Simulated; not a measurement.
Pressure series in SnTe

Start from SnTe in the rock salt structure (space group Fm-3m, No. 225; a = 6.4093 Å).

Cell and atoms are relaxed at each pressure.

Calculations: PBE (PAW; 420 eV plane waves; scalar-relativistic without spin-orbit coupling).

```tsv
variant	shortest interatomic distance	band gap
base	3.205 Å	0.05 eV
pressure −2 GPa	3.265 Å	0.20 eV
pressure −1 GPa	3.233 Å	0.12 eV
pressure 0.9 GPa	3.182 Å	zero
pressure 15 GPa	2.973 Å	zero
pressure 22.5 GPa	2.906 Å	zero
pressure 30 GPa	2.854 Å	zero
```

With Te present, leaving out spin-orbit coupling can change the band edges. Load acts through the strain it causes; cell and atoms are relaxed under it. Stability against distortions was not tested. No other phases were tried under pressure. The final runs are not spin-polarised. A zero or small gap of SnTe can be the functional's error rather than a property of the material.
